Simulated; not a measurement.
The reference is Re in the hcp (Mg type) structure (space group P6_3/mmc, No. 194; a = 2.776 Å, c = 4.481 Å; relaxed with 0.1 eV smearing). Axes: x lies along a and z along c of the hexagonal cell.

The values are results of PBE, no SOC, not measurements.

Strains are applied to the cell and any free atomic positions relax.

One change was made to it. Results:

| quantity | base | after |
|---|---|---|
| band gap | zero | zero |
| energy relative to the base (free energy F) | 0 meV/atom | +12 meV/atom |

Q: What was done to the base?
A) uniaxial strain ε_xx = −2.00 %
B) uniaxial strain ε_xx = −1.00 %
C) uniaxial strain ε_xx = +3.00 %
D) uniaxial strain ε_xx = +1.00 %

A: A, uniaxial strain ε_xx = −2.00 %. For comparison, the energy relative to the base in the other runs: uniaxial strain ε_xx = +3.00 % gives +23 meV/atom; uniaxial strain ε_xx = −1.00 % gives +2.9 meV/atom; uniaxial strain ε_xx = +1.00 % gives +2.7 meV/atom.

No phonon test of stability was made. All final runs are without spin polarisation.
